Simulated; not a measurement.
Abridged output:

```
Relaxation: its limit of steps is 45 (relax.max_steps)
Pseudopotential: Sb, paw, valence charge 15
Pseudopotential: Sn, paw, valence charge 14
Pseudopotential: O, paw, valence charge 6
Crystal: 16 atoms, lattice volume = 274.230 Å³
Basis set: ecut = 500 eV, 6949 PW (Γ), exchange–correlation on 216×216×216 points (64 copies of the dense FFT grid, shifted against one another)
Bands: 97, of which v1, the nominal top of the filled ones, is band 81 counted from 1 (80 counted from 0)
Symmetry: 8 space group operations
k-points: 18 of 125 (time reversal used)
Functional: x = r2scan, c = r2scan + rvv10(b = 11.95, C = 0.0093); τ floored in thin density (d = 2e-4 eV/Å³)
SCF iter   1: F=—  HF=-53299.736307 eV  |F-HF|=—  |Δ(HF+E_count)|=         —  Δρ=7.68e-3  dr2=1.16e-1  dr2_τ=3.95e-1  ethr=1.77e-3  ⟨swp⟩=5.9  Hψ=7203  notcnv=0  defer=22
SCF iter   2: F=—  HF=-53300.066103 eV  |F-HF|=—  |Δ(HF+E_count)|=   3.30e-1  Δρ=2.14e-3  dr2=1.70e-2  dr2_τ=6.17e-4  ethr=7.21e-5  ⟨swp⟩=2.1  Hψ=3645  notcnv=0  defer=119
SCF 1 converged in 10 iterations: F = -53300.063607 eV  dr2 = 9.32e-10
relax step   1: F+E_penalty+E_count = -53300.06360721 eV  Δ(F+E_penalty+E_count) = +0.000e0 eV  max|allowed force component| = 7.637e-1 eV/Å  Δτ_max = 0.0000 Å  (10 SCF iters, accepted)
Crystal: 16 atoms, lattice volume = 274.230 Å³
SCF iter   1: F=—  HF=-53299.992503 eV  |F-HF|=—  |Δ(HF+E_count)|=         —  Δρ=6.54e-3  dr2=6.43e-2  dr2_τ=7.17e-1  ethr=3.98e-5  ⟨swp⟩=1.1  Hψ=6034  notcnv=0  defer=121
SCF iter   2: F=—  HF=-53300.202488 eV  |F-HF|=—  |Δ(HF+E_count)|=   2.10e-1  Δρ=3.77e-3  dr2=3.79e-2  dr2_τ=2.82e-3  ethr=3.98e-5  ⟨swp⟩=3.0  Hψ=3545  notcnv=0  defer=121
SCF 2 converged in 10 iterations: F = -53300.190656 eV  dr2 = 1.58e-10
relax step   2: F+E_penalty+E_count = -53300.19065555 eV  Δ(F+E_penalty+E_count) = -1.270e-1 eV  max|allowed force component| = 1.488e0 eV/Å  Δτ_max = 0.0554 Å  (10 SCF iters, accepted)
Crystal: 16 atoms, lattice volume = 274.230 Å³
SCF iter   1: F=—  HF=-53299.971828 eV  |F-HF|=—  |Δ(HF+E_count)|=         —  Δρ=5.66e-3  dr2=5.90e-2  dr2_τ=5.48e-1  ethr=2.86e-4  ⟨swp⟩=5.2  Hψ=4958  notcnv=0  defer=121
SCF iter   2: F=—  HF=-53300.290175 eV  |F-HF|=—  |Δ(HF+E_count)|=   3.18e-1  Δρ=3.63e-3  dr2=4.91e-2  dr2_τ=2.30e-3  ethr=3.67e-5  ⟨swp⟩=3.0  Hψ=3904  notcnv=0  defer=115
SCF 3 converged in 10 iterations: F = -53300.277575 eV  dr2 = 6.62e-10
relax step   3: F+E_penalty+E_count = -53300.27757502 eV  Δ(F+E_penalty+E_count) = -8.692e-2 eV  max|allowed force component| = 3.830e-1 eV/Å  Δτ_max = 0.1239 Å  (10 SCF iters, accepted)
[...]
  atom  15  O     -0.00000000    -0.00015861    -0.01146192
  atom  16  O     -0.00000000     0.00215509     0.00983069
--- Stress (GPa, compression-positive) ---
       -1.567898       0.000000      -0.000000
        0.000000      -1.567898      -0.000000
       -0.000000      -0.000000      -1.702886
  P = ⅓ Tr σ = -1.6129 GPa (-16.129 kbar)
--- Relaxed structure (6 steps of the walk, 6 accepted, 0 SCFs on fresh bases) ---
  atoms:
    - { symbol: Sb, position: [0.6391178638742949, 0.38911786387429487, 0.25000000000000006] }
    - { symbol: Sn, position: [0.12509253732434056, 0.8750925373243408, 0.25000000000000006] }
    - { symbol: Sn, position: [0.12277092017601371, 0.37277092017601376, 0.7500000000000002] }
    - { symbol: Sn, position: [0.6227709201760137, 0.8727709201760137, 0.7500000000000002] }
    - { symbol: Sn, position: [0.12692839285421287, 0.3719606409735568, 0.25] }
    - { symbol: Sn, position: [0.6219606409735569, 0.8769283928542131, 0.25000000000000006] }
    - { symbol: Sn, position: [0.621960640973557, 0.3719606409735568, 0.7450322481193441] }
    - { symbol: Sn, position: [0.1269283928542129, 0.876928392854213, 0.7549677518806562] }
    - { symbol: O, position: [0.5055058618303406, 0.49820014965550874, 0.007305712174831871] }
    - { symbol: O, position: [-0.0030713649604231282, -8.272695705926752e-5, -0.002988638003363861] }
    - { symbol: O, position: [-0.009105562519323136, 0.49820014965550885, 0.4926942878251682] }
    - { symbol: O, position: [0.5029059110463047, -8.272695705926762e-5, 0.5029886380033639] }
    - { symbol: O, position: [0.7482001496555087, 0.7408944374806768, 0.4926942878251682] }
    - { symbol: O, position: [0.24991727304294079, 0.25290591104630467, 0.5029886380033639] }
    - { symbol: O, position: [0.2499172730429407, 0.746928635039577, -0.0029886380033638804] }
    - { symbol: O, position: [0.7482001496555089, 0.2555058618303405, 0.007305712174831863] }
```

What was computed, and what are the main results?

Sn7SbO8, 16 atoms in the cell, with the program, r2SCAN+rVV10, PAW, cutoff 500 eV, no spin-orbit coupling. The last SCF converged to F = -53300.312159 eV, or -3331.2695 eV per atom, at a pressure of -1.61 GPa. The total energy compares only with runs of the same code, potentials and settings.

The cell is small, so the values are those of an ordered compound at a high defect concentration; dilute-limit values will differ. A case with no gap was solved on a k-mesh chosen for an insulator, which is coarse for it. The defect started on the symmetric site and kept its symmetry, so it may sit on a saddle. All final runs are without spin polarisation. The cell was made from SnO in the litharge type structure (space group P4/nmm, No. 129; layered, stacked along the Cartesian z axis) by this change: Sb on a Sn site. The defect cell is not spin-polarised.

Keys are those of the program.
